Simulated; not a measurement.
Consider a 32-atom cell of (Ga,In)(As,P) started in the zinc blende structure, site fractions Ga 0.812, In 0.188, As 0.750, P 0.250, short-range order -0.03 among the nearest mixed sites of the first mixed sublattice (0 is random, a negative value favours unlike neighbours), space group P1 at the end. Its start:

```yaml
crystal:
  lattice:
    - [-5.77303, 5.77302, 5.77302]
    - [5.77366, -5.77279, 5.77341]
    - [5.77290, 5.77265, -5.77279]
  atoms:
    - { symbol: Ga, position: [0.00105, 0.24984, 0.75423] }
    - { symbol: Ga, position: [0.00742, 0.50518, 0.50087] }
    - { symbol: Ga, position: [0.01029, 0.75970, 0.25288] }
    - { symbol: Ga, position: [0.25775, 0.00547, 0.74755] }
    - { symbol: Ga, position: [0.99622, 0.98758, 0.99627] }
    - { symbol: In, position: [0.25623, 0.24768, 0.50879] }
    - { symbol: Ga, position: [0.24918, 0.50455, 0.24909] }
    - { symbol: Ga, position: [0.49892, 0.74380, 0.75179] }
    - { symbol: Ga, position: [0.23907, 0.74790, 0.99804] }
    - { symbol: Ga, position: [0.48821, 0.99586, 0.50053] }
    - { symbol: In, position: [0.49931, 0.24686, 0.23587] }
    - { symbol: In, position: [0.75408, 0.50953, 0.76325] }
    - { symbol: Ga, position: [0.50074, 0.49355, 0.99510] }
    - { symbol: Ga, position: [0.75061, 0.75647, 0.49895] }
    - { symbol: Ga, position: [0.74837, 0.99521, 0.24613] }
    - { symbol: Ga, position: [0.74074, 0.24897, 0.00066] }
    - { symbol: As, position: [0.25190, 0.50106, 0.99828] }
    - { symbol: As, position: [0.25288, 0.75426, 0.75311] }
    - { symbol: P, position: [0.24900, 0.98735, 0.50057] }
    - { symbol: P, position: [0.49788, 0.24896, 0.98091] }
    - { symbol: As, position: [0.23715, 0.24852, 0.23907] }
    - { symbol: P, position: [0.50042, 0.51200, 0.76493] }
    - { symbol: As, position: [0.49900, 0.74885, 0.50210] }
    - { symbol: As, position: [0.74898, 0.99921, 0.99856] }
    - { symbol: As, position: [0.49747, 0.98704, 0.24949] }
    - { symbol: As, position: [0.74769, 0.23968, 0.75048] }
    - { symbol: As, position: [0.76120, 0.51269, 0.50216] }
    - { symbol: P, position: [0.01348, 0.76327, 0.01595] }
    - { symbol: As, position: [0.75230, 0.74757, 0.24669] }
    - { symbol: As, position: [0.00455, 0.00005, 0.75076] }
    - { symbol: As, position: [0.99016, 0.24965, 0.50053] }
    - { symbol: As, position: [0.99775, 0.50169, 0.24640] }
```

The mixing enthalpy is taken against the end members in the zinc blende type, relaxed in the same cell and mesh, weighted by the products of the site fractions.

The numbers are results of PBE (plane waves to 420 eV, PAW), not measurements. Scalar-relativistic, without spin–orbit coupling; PBE gaps are too small against experiment. Its k-point mesh 3×3×3, Fermi–Dirac width 0.01 eV.

```csv
end member,weight,volume per atom (Å³),PBE gap (eV)
GaAs,0.609,23.70,0.16
GaP,0.203,20.88,1.57
InAs,0.141,29.65,0.00
InP,0.047,26.46,0.44
```

### Question
Predict the alloy's volume, bond lengths, mixing enthalpy and gap.

### Answer
- volume per atom = 23.97 Å³
- As–Ga bonds (within 1.22 times the sum of covalent radii) = 2.491 Å on average, from 2.456 to 2.521 (41)
- Ga–P bonds (within 1.22 times the sum of covalent radii) = 2.407 Å on average, from 2.383 to 2.429 (11)
- As–In bonds (within 1.22 times the sum of covalent radii) = 2.637 Å on average, from 2.622 to 2.645 (7)
- In–P bonds (within 1.22 times the sum of covalent radii) = 2.566 Å on average, from 2.559 to 2.576 (5)
- mixing enthalpy per site of the first mixed sublattice = 27 meV
- departure of the mean lattice parameter from Vegard's line = under 0.15 %, inside the noise of the relaxations
- PBE gap over the mesh and listed points off it = 0.27 eV
